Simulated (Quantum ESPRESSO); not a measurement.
Worked example: self-consistent single point of Fe3Pt (P4mm, 4 atoms in the cell) in Quantum ESPRESSO.

Method of the run: LDA (PZ), PSlibrary PAW (LDA) pseudopotentials (plane waves; Quantum ESPRESSO).

```
CELL_PARAMETERS angstrom
      3.73210     0.00000     0.00000
      0.00000     3.73210     0.00000
      0.00000     0.00000     3.73210
ATOMIC_POSITIONS crystal
  Fe 0.01340 0.50000 0.50000
  Fe 0.50000 0.00000 0.50000
  Fe 0.50000 0.50000 0.00000
  Pt 0.00000 0.00000 0.00000
```
Moments meant for the start (each program seeds them in its own way; μB, in the order of the atoms Fe Fe Fe Pt): 4.0 4.0 4.0 1.0.

Reference input (self-consistent single point, DFT, LDA (PZ), plane waves, PSlibrary PAW (LDA) pseudopotentials): ecutwfc = 55 Ry; ecutrho = 550 Ry; occupations = smearing; smearing = fermi-dirac; degauss = 0.0073499 Ry; nspin = 2; potentials = {Fe: Fe.pz-n-kjpaw_psl.1.0.0.UPF, Pt: Pt.pz-n-kjpaw_psl.1.0.0.UPF}; K_POINTS = automatic 4 4 4 0 0 0; conv_thr = 1e-09 Ry; mixing_beta = 0.4. This run's input differs from it in these lines:

```diff
@@ -36,3 +36,3 @@
 K_POINTS {automatic}
-4 4 4  0 0 0
+2 2 2  1 1 1
```

The program printed (abridged):

```
     Self-consistent Calculation

     iteration #  1     ecut=    55.00 Ry     beta= 0.40

     total energy              =   -1138.22971074 Ry
     estimated scf accuracy    <       0.82446692 Ry

     total magnetization       =     7.87 Bohr mag/cell
     absolute magnetization    =     7.90 Bohr mag/cell

     iteration #  2     ecut=    55.00 Ry     beta= 0.40

     total energy              =   -1138.51550304 Ry
     estimated scf accuracy    <       1.92003140 Ry

     total magnetization       =     6.88 Bohr mag/cell
     absolute magnetization    =     7.07 Bohr mag/cell

     iteration #  3     ecut=    55.00 Ry     beta= 0.40

   [... lines left out ...]

   [... 95 blocks of this kind left out ...]

     iteration # 99     ecut=    55.00 Ry     beta= 0.40

     total energy              =   -1138.69534495 Ry
     estimated scf accuracy    <       0.00023276 Ry

     total magnetization       =     7.04 Bohr mag/cell
     absolute magnetization    =     7.39 Bohr mag/cell

     iteration #100     ecut=    55.00 Ry     beta= 0.40

     total energy              =   -1138.69487693 Ry
     estimated scf accuracy    <       0.00021857 Ry

     total magnetization       =     6.99 Bohr mag/cell
     absolute magnetization    =     7.36 Bohr mag/cell
     End of self-consistent calculation

     convergence NOT achieved after 100 iterations: stopping

   JOB DONE.
```

The run ended unconverged after 100 iterations. 

The starting cell comes from a database of computed structures (which also holds hypothetical and non-ambient phases and stackings), without a prior relaxation at this level. Its lattice was rescaled by up to half a per cent. One atom was moved a little off its site on purpose.

Cost on one core of a shared machine: roughly 3 min.
